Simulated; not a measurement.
Take TlBr in the CsCl type structure (space group Pm-3m, No. 221; a = 3.840 Å) as the base. Axes: x, y, z lie along the cube axes.

Computed with LDA (PAW; 420 eV plane waves; without spin-orbit coupling).

Perturbation: the cell is scaled by 0.9700 in all directions, atoms relaxed at fixed cell.

Predict the stress tensor and what it implies for the stiffness.

Stress of the strained cell less that of the base (GPa, compression positive):
```
   3.87    0.00    0.00
   0.00    3.87    0.00
   0.00    0.00    3.87
```

Then B = −ΔP/(ΔV/V₀) with ΔV/V₀ = -0.0873 gives secant stiffness values (nonlinear terms included at this strain): B ≈ 44 GPa.

As a check, the harmonic strain energy −½ V₀ Δσ:ε is 31 meV/atom; the computed energy rise is 27 meV/atom.

No phonon test of stability was made.
